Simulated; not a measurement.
Mo under a change: Mo interstitial (started 1.66 Å from the nearest host atom), symmetric start

Consider an 8-atom supercell of Mo in the bcc (W type) structure (space group Im-3m, No. 229; a = 3.151 Å) at its relaxed geometry.

Perturbation: one Mo atom is added in an open site, starting 1.66 Å from the nearest host atom, atoms relaxed at fixed cell.

The values are results of an electronic-structure code, r2SCAN, PAW, cutoff 500 eV, scalar-relativistic without spin-orbit coupling, not measurements. Γ-centred 8×8×8 mesh, Fermi–Dirac width 0.05 eV.

```json
[
 {"quantity": "pressure", "base": "-0.2 GPa", "changed": "68.8 GPa", "shift": "+69.05 GPa"},
 {"quantity": "final site of the added atom", "base": "–", "changed": "8 Mo at 2.13–2.65 Å", "shift": "–"}
]
```

The cell is small, so the values are those of an ordered compound at a high defect concentration; dilute-limit values will differ. The added atom started between the octahedral and tetrahedral sites and relaxed to the tetrahedral site (space group Imm2 at the start, I-4m2 at the end). No start of lower symmetry, such as a dumbbell, was tried here, so it may sit on a saddle. All final runs are without spin polarisation. The defect cell is not spin-polarised.
